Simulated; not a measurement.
H on the (0001) surface of wurtzite GaN (2x2 N adatom at H3; a constructed slab, bottom: 3 H on 4 bottom sites), one in a cell of 36 Å², started at the site 'over Ga at depth 1.1 Å #2'

Host crystal: wurtzite GaN, with a band gap (PBE, scalar-relativistic without spin-orbit coupling).

All values below come from r2SCAN, at the PBE geometry (plane waves to 500 eV, PAW).

Slab: 45 atoms, 13.4 Å thick at the start with caps and adatoms under the adsorbate (thin: gaps and levels are the slab's own); k 4x4x1, smearing 0.01 eV, dipole-corrected; single point; no symmetry held, on the structure that PBE left; spin-polarised, ending with about 0.1 μB a cell, a value that depends on the mesh; orders that need a larger cell were not tried, no spin-orbit, no U, no dispersion correction. The slab shows no gap over 0.04 eV on its mesh. The program's check for a lower electronic state was not made. It is one chosen start, not shown to be the lowest state of the adsorbate.

The adsorption energy against ½ H2(g) at the same level is -1.49 eV and the change of the step from the bottom to the top vacuum level, against the clean slab is -1.81 eV. The height of the binding atom over the mean of the host atoms within 0.3 Å of the top one is 1.024 Å. The nearest host atoms of the binding atom comes out as N at 1.02 Å, Ga at 2.80 Å, Ga at 2.80 Å. The caution is the clean host was not checked against rearrangement in a larger or rattled cell and the note is in the relaxation the adsorbate left its starting site by 1.6 Å.

A negative adsorption energy means that the adsorbate is more stable on the surface than in its reference.
